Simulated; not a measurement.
# How far PBE and r2SCAN part for SiC, biaxial strain −3.84 %, plane normal [001], relaxed out of plane

The parent structure is SiC in the zinc blende structure (space group F-43m, No. 216; a = 4.380 Å). Axes: x, y, z lie along the cube axes.

(Cell as relaxed with PBE.)

Levels (PAW, earlier PAW set): PBE (420 eV, no SOC); r2SCAN (500 eV, scalar-relativistic without spin-orbit coupling).

Each level relaxes its own structure.

| base | PBE | r2SCAN |
|---|---|---|
| volume per atom | 10.50 Å³ | 10.34 Å³ |
| lattice parameter a | 4.380 Å | 4.357 Å |
| band gap | 1.37 eV | 1.71 eV |

The change: biaxial strain −3.84 %, plane normal [001], relaxed out of plane (Cartesian); in-plane vectors clamped, the third vector and the atoms free.

```tsv
quantity	PBE	r2SCAN
shortest interatomic distance	1.864 Å	…
smallest direct gap	4.53 eV	…
shift of the gap caused by the change	-0.40 eV	…
```

### Question
Given the PBE results, estimate those of r2SCAN.

### Answer

- shortest interatomic distance, r2SCAN: 1.854 Å
- smallest direct gap, r2SCAN: 5.05 eV
- shift of the gap caused by the change, r2SCAN: -0.40 eV

PBE's shortest interatomic distance lies 0.010 Å above r2SCAN's (0.6 %); PBE's smallest direct gap lies 0.52 eV below r2SCAN's; the two agree on the shift of the gap caused by the change. Neither level is exact; r2SCAN is the comparison here, not a measurement.

Whether these cells are dynamically stable was not tested.
